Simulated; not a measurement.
## Sn: element substitutions

The reference is Sn (space group I4_1/amd, No. 141; a = 5.8329 Å, c = 3.1581 Å).

Each row replaces one element on all its sites; cell and atoms are relaxed.

Method: PBEsol, scalar-relativistic without spin-orbit coupling.

Candidates:
(a) Sn → V
(b) Sn → Cd
(c) Sn → C

For the base:

```
Item                              Value
-----------------------------  --------
Shortest interatomic distance  302.1 pm
```

Order them by shortest interatomic distance, lowest first.

(c) Sn → C (153.9 pm), (a) Sn → V (237.6 pm), (b) Sn → Cd (287.5 pm)

Stability against distortions was not tested. As relaxed here, V and Cd are hypothetical phases, not in the database extracts checked. Starting moments died away, wholly or in part, for Sn → V; another magnetic solution may exist. The final runs are not spin-polarised. C (to Fd-3m) changed shape or symmetry markedly on relaxing and may have left the parent's structure type.
